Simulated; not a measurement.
Fe3Pt under a change: non-magnetic

The parent structure is Fe$_{3}$Pt in the Cu3Au type structure (space group Pm-3m, No. 221; a = 3.671 Å; ferromagnetic).

Perturbation: spin polarisation is switched off and the cell is relaxed again.

Computed with PBEsol (plane waves to 420 eV, PAW, scalar-relativistic without spin-orbit coupling). Settings: 13×13×13 k-points, 0.05 eV Fermi–Dirac smearing.

The volume per atom shrinks by 1.16 Å³, from 12.37 Å³ to 11.21 Å³ and the lattice parameter a falls by 0.224 bohr (6.937 bohr → 6.713 bohr). The space group (of the atoms, moments ignored) stays Pm-3m (No. 221) and the shortest interatomic distance drops by 0.158 bohr to 4.747 bohr. The energy rises by 0.08 eV/atom and the band gap is still zero.

Final structure:

```
CELL_PARAMETERS angstrom
      3.55223     0.00000     0.00000
      0.00000     3.55223     0.00000
      0.00000     0.00000     3.55223
ATOMIC_POSITIONS crystal
  Pt 0.50000 0.50000 0.50000
  Fe 0.00000 0.00000 0.50000
  Fe 0.50000 0.00000 0.00000
  Fe 0.00000 0.50000 0.00000
```

The magnetic state is the one reached from the starting moments; the real material's order can differ, and small cells can't hold many antiferromagnetic ones. No phonon test of stability was made. The base started in I4/mmm and relaxed to Pm-3m at this level. Spin-polarised in the final run: base; the other runs are not.

The program is a first-principles code.
